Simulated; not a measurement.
Base system: PtS (space group P4_2/mmc, No. 131; a = 3.4750 Å, c = 6.0674 Å). Axes: x, y, z lie along a, b, c of the conventional cell.

Calculations: Kohn–Sham DFT with the PBEsol functional, run with PAW and 420 eV plane waves, spin-orbit coupling left out.

Perturbation: uniaxial strain ε_yy = −4.76 %, all other strain components held at zero, atoms relaxed at fixed cell.

Q: Predict the stress tensor and what it implies for the stiffness.

A: Stress of the strained cell less that of the base (GPa, compression positive):
```
   3.73    0.00    0.00
   0.00   11.04    0.00
   0.00    0.00    7.95
```

Then −Δσ_ii/ε with ε = -0.0476 gives secant stiffness values (nonlinear terms included at this strain): C22 ≈ 232 GPa, C12 ≈ 78 GPa and C23 ≈ 167 GPa.

As a check, the harmonic strain energy −½ V₀ Δσ:ε is 30 meV/atom; the computed energy rise is 29 meV/atom.

Whether these cells are dynamically stable was not tested.
